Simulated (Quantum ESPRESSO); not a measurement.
# Several settings converged on Fe (Im-3m, 1 atom in the cell)

```
CELL_PARAMETERS angstrom
     -1.43070     1.43070     1.43070
      1.43070    -1.43070     1.43070
      1.43070     1.43070    -1.43070
ATOMIC_POSITIONS crystal
  Fe 0.00000 0.00000 0.00000
```
Moments meant for the start (each program seeds them in its own way; μB, in the order of the atoms Fe): 2.5.

Base method: PBE, PSlibrary PAW (PBE) pseudopotentials (plane waves; Quantum ESPRESSO).

Base settings: ecutwfc = 55 Ry; ecutrho = 330 Ry; occupations = smearing; smearing = gaussian; degauss = 0.0073499 Ry; nspin = 2; potentials = {Fe: Fe.pbe-n-kjpaw_psl.1.0.0.UPF}; K_POINTS = automatic 8 8 8 0 0 0; conv_thr = 1e-10 Ry; mixing_beta = 0.4.

The count of work is k-points × plane waves × bands × iterations; it is no time. Core times come from one kind of shared machine, to one figure; runs under 30 s give none.

**The cutoff for other potential files**

Level: DFT, PBE, plane waves, PseudoDojo stringent norm-conserving (PBE) pseudopotentials.

In this ladder: ecutrho = default; pseudopotentials = {Fe: Fe.upf}.

The mesh stays at the base's, so the ladder's end is converged at best in this setting alone.

Only quantities that move along the ladder and can be compared are tabulated.

All runs are ferromagnetic. The net moment is clearly lower only at 54 Ry, where the basis is far from complete.

```csv
ecutwfc,free energy less the last step's (meV/atom),pressure (GPa),net moment (μB/atom),count of work / last,core time / last (rough)
54 Ry,20485.04,-885.15,1.910,0.12,–
66 Ry,6758.29,-431.51,2.370,0.16,–
84 Ry,714.81,-84.19,2.360,0.23,–
102 Ry,28.06,-8.52,2.360,0.28,–
120 Ry,1.47,-2.85,2.360,0.36,0.5
144 Ry,0.97,-2.83,2.360,0.47,–
180 Ry,0.57,-2.82,2.360,0.66,0.6
240 Ry,0.00,-2.84,2.360,1.0,1
```

Coarsest ecutwfc that holds the pressure within 0.2 GPa of the last step, with all finer ones: 120 Ry, at 0.36 of the last step's count of work; the step before is off by 5.7 GPa.

Coarsest ecutwfc that holds the free energy within 2 meV/atom of the last step, with all finer ones: 120 Ry, at 0.36 of the last step's count of work; the step before is off by 28 meV/atom.

Coarsest ecutwfc that holds the net moment within 0.02 μB/atom of the last step, with all finer ones: 66 Ry, at 0.16 of the last step's count of work; the step before is off by 0.45 μB/atom.

At the lowest cutoff the pressure lies 882 GPa under the last step's, the usual sign of Pulay stress in an incomplete plane-wave basis.

**The cutoff for other potential files**

Level: DFT, PBE, plane waves, SSSP 1.1.2 precision (PBE) pseudopotentials.

In this ladder: pseudopotentials = {Fe: Fe.pbe-spn-kjpaw_psl.0.2.1.UPF}. Moved along: ecutrho.

The second cell is the first with its lattice scaled by 0.98.

The mesh stays at the base's, so the ladder's end is converged at best in this setting alone.

Only quantities that move along the ladder and can be compared are tabulated.

```tsv
ecutwfc	free energy less the last step's (meV/atom)	energy of the compressed cell less the first (meV/atom)	pressure (GPa)	count of work / last	core time / last (rough)
40 Ry	1185.53	66.04	-69.33	0.13	–
50 Ry	170.34	3.52	-10.46	0.16	–
63 Ry	99.60	4.62	-4.27	0.23	–
76 Ry	37.40	3.29	-4.60	0.28	–
90 Ry	11.67	2.41	-2.46	0.39	0.7
108 Ry	8.68	2.35	-2.42	0.50	0.6
135 Ry	1.61	2.21	-2.30	0.64	0.5
180 Ry	0.00	2.13	-2.25	1.0	1
```

Coarsest ecutwfc that holds the free energy within 5 meV/atom of the last step, with all finer ones: 135 Ry; the step before is off by 8.7 meV/atom.

Coarsest ecutwfc that holds the pressure within 0.2 GPa of the last step, with all finer ones: 108 Ry; the step before is off by 0.21 GPa.

Coarsest ecutwfc that holds the energy of the compressed cell less the first within 0.2 meV/atom of the last step, with all finer ones: 135 Ry; the step before is off by 0.22 meV/atom.

At the lowest cutoff the pressure lies 67.1 GPa under the last step's, the usual sign of Pulay stress in an incomplete plane-wave basis.

**The relaxed cell against the cutoff**

In this ladder: calculation = vc-relax; tprnfor = default; tstress = default. Moved along: ecutrho.

The mesh stays at the base's, so the ladder's end is converged at best in this setting alone.

Only quantities that move along the ladder and can be compared are tabulated.

| ecutwfc | relaxed volume (Å³/atom) | relaxation steps | core time / last (rough) |
|---|---|---|---|
| 28 Ry | 10.662 | 4 | 0.6 |
| 33 Ry | 11.488 | 3 | 0.9 |
| 38 Ry | 11.546 | 2 | 0.4 |
| 47 Ry | 11.490 | 2 | 0.7 |
| 55 Ry | 11.558 | 2 | 0.6 |
| 66 Ry | 11.565 | 2 | 1 |
| 82 Ry | 11.564 | 2 | 1.0 |
| 110 Ry | 11.566 | 2 | 1 |

Coarsest ecutwfc that holds the relaxed volume within 0.012 Å³/atom of the last step, with all finer ones: 55 Ry; the step before is off by 0.076 Å³/atom.

At the lowest cutoff the cell relaxes to a volume 7.8 % smaller than at the highest.

On the base run: the starting cell has typed, rounded lattice constants, without a prior relaxation at this level. Its lattice was rescaled by up to half a per cent. With one magnetic atom in the cell only a parallel order is possible.
